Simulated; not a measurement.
The parent structure is TaS₂ in the CdI2 type structure (space group P-3m1, No. 164; a = 3.275 Å, c = 5.588 Å; layered, stacked along the Cartesian z axis). This is the undistorted 1T cell of three atoms, which leaves no room for the charge-density wave of real 1T-TaS₂.

The other end (x = 1) is TaP2 (space group P-3m1, No. 164; a hypothetical phase, not in the database extracts checked; no longer layered, as P–P contacts of 2.48 Å join the former layers): 14.39 Å³/atom, gap zero; this end may not be an ambient phase.

The values are results of DFT with PBEsol-D3(BJ), PAW potentials and a 420 eV plane-wave cutoff, no spin-orbit coupling, not measurements.

Base values:

- Volume per atom = 17.30 Å³

One thing is altered: P replaces 37.5 % of the S, ordered in a cell of 12 atoms (starting symmetry P1) and fully relaxed.

Tabulated Pauling electronegativity and covalent radius: S 2.58, 1.05 Å; P 2.19, 1.07 Å.

Starting cell:

```xyz
12
Lattice="0.0000 -5.5501 0.0000 -3.2044 0.0000 5.4678 -3.2044 0.0000 -5.4678" Properties=species:S:1:pos:R:3 pbc="T T T"
Ta     0.0000     0.0000     0.0000
Ta    -3.2044     0.0000     0.0000
Ta    -4.8066    -2.7751     0.0000
Ta    -1.6022    -2.7751     0.0000
S     -3.2044    -3.7001    -3.9507
P     -3.2044    -3.7001     1.5170
P     -4.8066    -0.9250     1.5170
S     -1.6022    -0.9250     1.5170
S     -1.6022    -4.6251    -1.5170
P     -4.8066    -4.6251    -1.5170
S     -3.2044    -1.8500     3.9507
S     -3.2044    -1.8500    -1.5170
```

Q: Predict the new volume per atom and mixing energy.

A: The volume per atom drops by 0.874 Å³ to 16.42 Å³; the mixing energy is +0.07 eV/atom (to 0.01 eV only: unlike meshes or grids) (against an end that may be hypothetical).

Each cell is one ordered arrangement of few atoms, which overstates ordering effects compared with a random alloy. No phonon test of stability was made. The final runs are not spin-polarised. An odd electron count without spin: Ta4P3S5, TaS2 and TaP2.
